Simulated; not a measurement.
Terminations of the (111) surface of fcc Au, measured from the surface 'clean 1x1'. Atoms come from or go to: Ag: fcc Ag, Au: fcc Au, Ir: fcc Ir, Mg: hcp Mg, Nb: bcc Nb, Os: hcp Os, S: ⅛ S8(g), Sb: rhombohedral Sb, Si: silicon, Te: trigonal Te, Ti: hcp Ti. ΔE is the energy of forming the row's surface from that one (negative: more stable at these reservoirs); the vacuum level's shift is aligned on the shared bottom. No zero-point or thermal terms. These are constructed structures in small cells; real faces may alloy, dewet or reconstruct in larger ones, and not all known structures of the face are among them. Slabs of about 12 Å with all that they carry, Fermi-Dirac smearing of 0.1 eV. Bottom of the slabs: a bare face, its two planes held. Relaxed from the named starts with such symmetry as they have, on meshes of like density; energies extrapolated to zero smearing; no spin-orbit coupling, no U. Spin-polarised runs, if any, are marked in brackets, and their order is one that fits the cell; the others ran without spin. A dash marks a value that is undefined for that row (no clear gap, or no work function of a gapped slab) or was not read reliably on its mesh.

All values below come from PBE (plane waves to 420 eV, PAW).

```csv
surface,atoms added per 1x1,ΔE per 1x1 (eV),shift of the vacuum level (eV),work function (eV)
"(√3x√3)R30°, one Au site of the top plane empty",-0.333 Au,?,-0.22,4.98
a layer of Ir in place of the third plane,"-1 Au, +1 Ir",0.93,-0.06,5.08
a pseudomorphic layer of Os in the host's stacking,+1 Os,2.34,0.55,5.72
a pseudomorphic layer of Mg in the host's stacking,+1 Mg,-0.33,-1.08,4.10
"p(2x2) layer of Te, one a cell, on the site that continues the host's stacking",+0.25 Te,-0.17,-0.55,4.63
a pseudomorphic layer of Ti in the other hollow,+1 Ti,0.43,-0.92,4.24
"(√3x√3)R30° layer of S, one a cell, on the site that continues the host's stacking",+0.333 S,?,0.31,5.48
a pseudomorphic layer of Ag in the host's stacking,+1 Ag,-0.01,-0.60,4.54
a pseudomorphic layer of Nb in the other hollow,+1 Nb,0.86,-0.19,4.98
"(√3x√3)R30° surface alloy, Si on one Au site of the top plane","-0.333 Au, +0.333 Si",?,-0.09,5.07
clean 1x1,none,0.00,0.00,5.20
"(√3x√3)R30° surface alloy, Sb on one Au site of the top plane","-0.333 Au, +0.333 Sb",?,-0.48,4.69
```

**Question.** Complete the blanks.

**Answer.** 
- (√3x√3)R30°, one Au site of the top plane empty, ΔE per 1x1 (eV): 0.21
- (√3x√3)R30° layer of S, one a cell, on the site that continues the host's stacking, ΔE per 1x1 (eV): -0.15
- (√3x√3)R30° surface alloy, Si on one Au site of the top plane, ΔE per 1x1 (eV): 0.13
- (√3x√3)R30° surface alloy, Sb on one Au site of the top plane, ΔE per 1x1 (eV): -0.14
